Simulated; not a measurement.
Adsorption energy and surface dipole of F on the 1x1 (11-20) surface of corundum (cut with top plane 3 O), one in a 1x1 cell, started at the site 'top Al', worked from the runs' numbers; total energies count from the potentials' own zero.

Host crystal: corundum, with a band gap (PBE, scalar-relativistic without spin-orbit coupling).

Calculation: PBE (plane waves to 420 eV, PAW).

Set-up: 31 atoms, 6.6 Å thick at the start under the adsorbate (thin: gaps and levels are the slab's own); mesh 4x3x1; 0.01 eV smearing; dipole correction on; 13 atoms held, the rest relaxed; no symmetry held; spin-polarised, ending with about 1.0 μB a cell, from the one hole that F leaves in the O states; orders that need a larger cell were not tried, no spin-orbit, no U, no dispersion correction. The slab shows no gap over 0.04 eV on its mesh. At the end it is bonded to 2 Al. In PBE it is, or lies within 0.03 eV of, the lowest of the starts that converged.

```
quantity                                                            value
----------------------------------------------------------  -------------
slab with the adsorbate                                     -17508.290 eV
clean slab, same cell and mesh                              -16700.344 eV
reference, ½ F2(g)                                            -805.593 eV
area of the cell                                                 36.44 Å²
change of the step from the bottom to the top vacuum level       0.558 eV
```

Problem. What is the adsorption energy against this reference?

Solution. E(slab + adsorbate) − E(slab) − E(reference) = -2.35 eV, so in this state the adsorbate is more stable than in the reference, at a coverage of 2.74 a nm².

Problem. What dipole does adsorption add to the slab along the outward normal (Helmholtz relation, ε₀ = 0.005526 e/(V·Å))?

Solution. p = −ε₀·A·ΔV = -0.112 e·Å = -0.54 D; its negative end points to the vacuum, which raises the vacuum level. The hole lies mostly on a top O (0.51 μB) but partly on the held bottom face (0.07 μB on its outermost O), so this dipole includes charge moved across the thin slab and is not that of the top surface alone.
